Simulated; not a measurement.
Starting structure for the (115) surface of diamond, 2 pairs of surface atoms bonded, H on all but both atoms of one pair (paired C at depth 0.0 Å) (bottom of the slab: built like the top, H on every dangling bond, free).

```yaml
crystal:
  lattice:
    - [5.05093, 0.00000, 0.00000]
    - [1.26273, 6.56136, 0.00000]
    - [0.00000, 0.00000, 27.00000]
  atoms:
    - { symbol: C, position: [0.90649, 0.00000, 0.33771] }
    - { symbol: C, position: [0.59351, 0.00000, 0.33771] }
    - { symbol: C, position: [0.44444, 0.22222, 0.35680] }
    - { symbol: C, position: [0.94444, 0.22222, 0.35680] }
    - { symbol: C, position: [0.99908, 0.62963, 0.36317] }
    - { symbol: C, position: [0.68611, 0.62963, 0.36317] }
    - { symbol: C, position: [0.53704, 0.85185, 0.38226] }
    - { symbol: C, position: [0.03704, 0.85185, 0.38226] }
    - { symbol: C, position: [0.18519, 0.25926, 0.38863] }
    - { symbol: C, position: [0.68519, 0.25926, 0.38863] }
    - { symbol: C, position: [0.62963, 0.48148, 0.40772] }
    - { symbol: C, position: [0.12963, 0.48148, 0.40772] }
    - { symbol: C, position: [0.27778, 0.88889, 0.41408] }
    - { symbol: C, position: [0.77778, 0.88889, 0.41408] }
    - { symbol: C, position: [0.72222, 0.11111, 0.43317] }
    - { symbol: C, position: [0.22222, 0.11111, 0.43317] }
    - { symbol: C, position: [0.37037, 0.51852, 0.43954] }
    - { symbol: C, position: [0.87037, 0.51852, 0.43954] }
    - { symbol: C, position: [0.81481, 0.74074, 0.45863] }
    - { symbol: C, position: [0.31481, 0.74074, 0.45863] }
    - { symbol: C, position: [0.46296, 0.14815, 0.46500] }
    - { symbol: C, position: [0.96296, 0.14815, 0.46500] }
    - { symbol: C, position: [0.90741, 0.37037, 0.48409] }
    - { symbol: C, position: [0.40741, 0.37037, 0.48409] }
    - { symbol: C, position: [0.55556, 0.77778, 0.49046] }
    - { symbol: C, position: [0.05556, 0.77778, 0.49046] }
    - { symbol: C, position: [0.00000, 0.00000, 0.50955] }
    - { symbol: C, position: [0.50000, 0.00000, 0.50955] }
    - { symbol: C, position: [0.64815, 0.40741, 0.51591] }
    - { symbol: C, position: [0.14815, 0.40741, 0.51591] }
    - { symbol: C, position: [0.09259, 0.62963, 0.53500] }
    - { symbol: C, position: [0.59259, 0.62963, 0.53500] }
    - { symbol: C, position: [0.74074, 0.03704, 0.54137] }
    - { symbol: C, position: [0.24074, 0.03704, 0.54137] }
    - { symbol: C, position: [0.18519, 0.25926, 0.56046] }
    - { symbol: C, position: [0.68519, 0.25926, 0.56046] }
    - { symbol: C, position: [0.83333, 0.66667, 0.56683] }
    - { symbol: C, position: [0.33333, 0.66667, 0.56683] }
    - { symbol: C, position: [0.27778, 0.88889, 0.58592] }
    - { symbol: C, position: [0.77778, 0.88889, 0.58592] }
    - { symbol: C, position: [0.92593, 0.29630, 0.59229] }
    - { symbol: C, position: [0.42593, 0.29630, 0.59229] }
    - { symbol: C, position: [0.37037, 0.51852, 0.61138] }
    - { symbol: C, position: [0.87037, 0.51852, 0.61138] }
    - { symbol: C, position: [0.01852, 0.92593, 0.61774] }
    - { symbol: C, position: [0.51852, 0.92593, 0.61774] }
    - { symbol: C, position: [0.46296, 0.14815, 0.63683] }
    - { symbol: C, position: [0.96296, 0.14815, 0.63683] }
    - { symbol: C, position: [0.11111, 0.55556, 0.64320] }
    - { symbol: C, position: [0.61111, 0.55556, 0.64320] }
    - { symbol: C, position: [0.46204, 0.77778, 0.66229] }
    - { symbol: C, position: [0.14907, 0.77778, 0.66229] }
    - { symbol: C, position: [0.20370, 0.18519, 0.66866] }
    - { symbol: C, position: [0.70370, 0.18519, 0.66866] }
    - { symbol: C, position: [0.55463, 0.40741, 0.69886] }
    - { symbol: C, position: [0.24166, 0.40741, 0.67664] }
    - { symbol: H, position: [0.97586, 0.97172, 0.29811] }
    - { symbol: H, position: [0.53828, 0.97172, 0.29811] }
    - { symbol: H, position: [0.41738, 0.33047, 0.32425] }
    - { symbol: H, position: [0.91738, 0.33047, 0.32425] }
    - { symbol: H, position: [0.06845, 0.60135, 0.32356] }
    - { symbol: H, position: [0.63087, 0.60135, 0.32356] }
    - { symbol: H, position: [0.51727, 0.80606, 0.70189] }
    - { symbol: H, position: [0.07970, 0.80606, 0.70189] }
    - { symbol: H, position: [0.23077, 0.07694, 0.70121] }
    - { symbol: H, position: [0.73077, 0.07694, 0.70121] }
```

The numbers are results of PBE (plane waves to 420 eV, PAW), not measurements.

Slab: 66 atoms, 10.9 Å thick at the start with caps and adatoms (thin: gaps and levels are the slab's own); k 5x4x1, smearing 0.025 eV, dipole-corrected; 12 atoms held, the rest relaxed; no symmetry held; no spin, no spin-orbit, no U. Held atoms (counted from 1): 23, 24, 25, 26, 27, 28, 29, 30, 31, 32, 33, 34.

Which atoms move most when this structure relaxes, how far, and what energy is gained?

the energy falls by 5.73 eV. In PBE it lies 0.04 eV a 1x1 cell over the lowest computed structure of the same composition (2 pairs of surface atoms bonded, H on all but both atoms of one pair (paired C at depth 0.7 Å)). Moves over a fifth of the largest (Å, atoms counted from 1):

| atom | Δx | Δy | Δz |
|---|---|---|---|
| C55 | -0.09 | -0.06 | -0.49 |
| H58 | -0.14 | -0.09 | 0.17 |
| H57 | 0.12 | -0.11 | 0.16 |
| H62 | -0.14 | -0.04 | 0.17 |
| H63 | 0.14 | 0.05 | -0.16 |
| H61 | 0.11 | -0.03 | 0.15 |
| H64 | -0.10 | 0.04 | -0.13 |
| C56 | 0.10 | -0.05 | 0.11 |
| C43 | 0.00 | -0.01 | -0.10 |
| H65 | 0.03 | 0.09 | 0.05 |
| H60 | -0.05 | -0.09 | -0.01 |

Path of the relaxation:

| step | E − E_final (eV) | largest force component (eV/Å) |
|---|---|---|
| 1 | 5.732 | 6.118 |
| 2 | 1.819 | 4.487 |
| 3 | 0.280 | 2.531 |
| 4 | 0.043 | 0.945 |
| 5 | 0.003 | 0.131 |
| 6 | 0.000 | 0.037 |
| 7 | 0.000 | 0.013 |
